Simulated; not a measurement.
Take TiC in the rock salt structure (space group Fm-3m, No. 225; a = 4.293 Å; relaxed with 0.1 eV smearing) as the base. Axes: x, y, z lie along the cube axes.

Calculations: PBEsol (PAW, no SOC).

Base values:

The pressure is 0.0 GPa and the shortest interatomic distance is 2.147 Å.

The change: uniaxial strain ε_zz = +1.00 %, all other strain components held at zero; the atoms relax in the strained cell.

Problem. How does this affect the energy relative to the base?

Solution. The energy rises by 1.6 meV/atom.

Problem. What happens to the pressure?

Solution. The pressure (mean of the normal stresses, compression positive) goes from zero to -2.6 GPa.

Whether these cells are dynamically stable was not tested. The final runs are not spin-polarised.
